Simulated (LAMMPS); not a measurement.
One test with several potentials: a wire of Si (diamond structure), 30 Å across along [111] of the conventional cell, pulled at 1e+09 /s and 300 K to an engineering strain of 0.35.

Models:
- Si.sw: classical MD, pair style sw, file Si.sw (LAMMPS); Stillinger and Weber,  Phys Rev B, 31, 5262, (1985)
- Si.tersoff: classical MD, pair style tersoff, file Si.tersoff (LAMMPS); Tersoff, Phys Rev B, 37, 6991 (1988)
- Si.tersoff.mod: classical MD, pair style tersoff/mod, file Si.tersoff.mod (LAMMPS); Kumagai, Izumi, Hara and Sakai, Comp Mat Sci, 39, 457 (2007)
- Si.tersoff.modc: classical MD, pair style tersoff/mod/c, file Si.tersoff.modc (LAMMPS)
- SiC_Erhart-Albe.tersoff: classical MD, pair style tersoff, file SiC_Erhart-Albe.tersoff (LAMMPS); Erhart and Albe, Phys Rev B, 71, 035211 (2005)

| potential | Young's modulus | largest stress | strain there |
|---|---|---|---|
| Si.sw | 120 GPa | 16 GPa | 0.15 |
| Si.tersoff | 25 GPa | 4.7 GPa | 0.22 |
| Si.tersoff.mod | 150 GPa | 18 GPa | 0.19 |
| Si.tersoff.modc | 130 GPa | 13 GPa | 0.14 |
| SiC_Erhart-Albe.tersoff | 140 GPa | 28 GPa | 0.24 |

Under Si.tersoff the wire was 118 Å long at the final strain of 0.35, against 126 to 127 Å under the others at the same strain, so it had already shortened before the pull. Its mean coordination early in the pull was also higher, 3.93 against 3.72 to 3.76. Its row is thus for a wire whose structure had changed, not for the same diamond-structure wire.

Caution (the four Tersoff-type rows): the potential's cutoff function between first and second neighbours can stiffen stretched bonds, which raises strength and failure strain.
